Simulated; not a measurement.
## SnTe: pressure series

Take SnTe in the rock salt structure (space group Fm-3m, No. 225) as the base.

```yaml
crystal:
  lattice:
    - [0.00000, 3.18483, 3.18483]
    - [3.18483, 0.00000, 3.18483]
    - [3.18483, 3.18483, 0.00000]
  atoms:
    - { symbol: Te, position: [0.00000, 0.00000, 0.00000] }
    - { symbol: Sn, position: [0.50000, 0.50000, 0.50000] }
```

Cell and atoms are relaxed at each pressure.

Level of theory: r2SCAN, PAW, 500 eV (no SOC).

Notes on the quantities. enthalpy: H = E + PV relative to the base's energy.

```tsv
case	lattice parameter a	band gap	enthalpy
base	6.370 Å	0.13 eV	–
pressure −2 GPa	6.479 Å	0.28 eV	-0.41 eV/atom
pressure −1 GPa	6.421 Å	0.20 eV	-0.20 eV/atom
pressure 0.9 GPa	6.329 Å	0.07 eV	+0.18 eV/atom
pressure 2.1 GPa	6.278 Å	…	+0.41 eV/atom
pressure 9 GPa	…	zero	+1.67 eV/atom
pressure 15 GPa	5.931 Å	zero	+2.68 eV/atom
pressure 22.5 GPa	5.801 Å	zero	+3.86 eV/atom
pressure 30 GPa	5.701 Å	zero	+4.98 eV/atom
```

### Question
Fill in the withheld entries from the trend.

### Answer

- pressure 2.1 GPa, band gap: zero
- pressure 9 GPa, lattice parameter a: 6.063 Å

The closing of the gap under pressure holds for this level without spin-orbit coupling. In real rock salt SnTe the band edges at L are inverted, and compression at first widens the inverted gap there. Load acts through the strain it causes; cell and atoms are relaxed under it. Stability against distortions was not tested. No other phases were tried under pressure. The final runs are not spin-polarised. The zero or small gap of SnTe may open or grow at a better level of theory.
